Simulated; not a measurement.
```yaml
crystal:
  lattice:
    - [3.65506, 0.00000, 0.00000]
    - [-1.82753, 3.16537, 0.00000]
    - [0.00000, 0.00000, 21.00611]
  atoms:
    - { symbol: Be, position: [0.00000, 0.00000, 0.00057] }
    - { symbol: Se, position: [0.00000, 0.00000, 0.10774] }
    - { symbol: Be, position: [0.66667, 0.33333, 0.14355] }
    - { symbol: Se, position: [0.66667, 0.33333, 0.25019] }
    - { symbol: Be, position: [0.33333, 0.66667, 0.28587] }
    - { symbol: Se, position: [0.33333, 0.66667, 0.39259] }
    - { symbol: Be, position: [0.00000, 0.00000, 0.42825] }
    - { symbol: Se, position: [0.00000, 0.00000, 0.53496] }
    - { symbol: Be, position: [0.66667, 0.33333, 0.57086] }
    - { symbol: Se, position: [0.66667, 0.33333, 0.67809] }
    - { symbol: Be, position: [0.00000, 0.00000, 0.71414] }
    - { symbol: Se, position: [0.00000, 0.00000, 0.82131] }
    - { symbol: Be, position: [0.66667, 0.33333, 0.85736] }
    - { symbol: Se, position: [0.66667, 0.33333, 0.96452] }
```

Method: PBE (plane waves to 420 eV, PAW). No spin–orbit coupling; PBE gaps are too small against experiment. Its k-point mesh 9×9×2, Fermi–Dirac width 0.01 eV.

Q: Which polytype is this, and how does it compare with the cubic form?

A: BeSe 7H (hccchhh), stacking ACBACAC, hexagonality 57 %, space group P3m1 (a stacking that need not occur in nature); +3.3 meV/atom against 3C, layer spacing over a = 0.8210 (ideal 0.8165).
